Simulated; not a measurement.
**Ga2S3: response to strain and stress**

Consider Ga$_{2}$S$_{3}$ (space group P-3m1, No. 164).

```
CELL_PARAMETERS angstrom
      3.53716     0.00000     0.00000
     -1.76858     3.06327     0.00000
      0.00000     0.00000     9.22644
ATOMIC_POSITIONS crystal
  Ga 0.33333 0.66667 0.18451
  Ga 0.66667 0.33333 0.81549
  S  0.00000 0.00000 0.00000
  S  0.33333 0.66667 0.69297
  S  0.66667 0.33333 0.30703
```

Cartesian axes are those of the cell as printed.

Atoms relax in every strained cell; under biaxial strain the out-of-plane vector relaxes, under stress the whole cell.

Method: r2SCAN, PAW, cutoff 500 eV, without spin-orbit coupling.

Only one of these changes the space group of the base. Which?
A) biaxial strain −1.46 %, plane normal [001]
B) biaxial strain −4.75 %, plane normal [001]
C) tensor shear ε_yz = +0.63 %
D) biaxial strain +4.00 %, plane normal [001]

C, tensor shear ε_yz = +0.63 %. Computed: biaxial strain −1.46 %, plane normal [001]: P-3m1 (No. 164); biaxial strain +4.00 %, plane normal [001]: P-3m1 (No. 164); biaxial strain −4.75 %, plane normal [001]: P-3m1 (No. 164); tensor shear ε_yz = +0.63 %: C2/m (No. 12)

Relaxations can't break the symmetry they start with, and stability was not tested. So far from ambient conditions the real material may have changed phase. The base is a generated model structure; Ga2S3 need not exist in this form.
